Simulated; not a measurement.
We consider BeI2 (Ibam, No. 72), described by HSE06 (PAW).

Run with plane-wave cutoff 500 eV, 6×6×6 k mesh, gaussian smearing 0.02 eV, scalar-relativistic PAW data made under PBE.

Cell (relaxed with r²SCAN):

```xyz
6
Lattice="-3.1569 5.8425 3.0439 3.1569 -5.8425 3.0439 3.1569 5.8425 -3.0439" Properties=species:S:1:pos:R:3 pbc="T T T"
Be     0.0000     0.0000     1.5219
Be     0.0000     0.0000     4.5658
I      1.8212     7.1779     0.0000
I      1.3357    -1.3354     3.0439
I      1.8212     4.5070     3.0439
I      1.3357     1.3354     0.0000
```

Estimate the band gap that the calculation returns.


band gap: 5.03 eV (on the SCF k mesh)

Note: cell and atoms aren't relaxed at this level (largest force component 0.14 eV/Å); the cell has widely spaced layers and the level no dispersion term, so their spacing and the moduli can rest on weak binding.

Spin–orbit coupling is not included; with these elements it can move the gap by several tenths of an eV or more.

Static lattice: no zero-point or thermal effects.
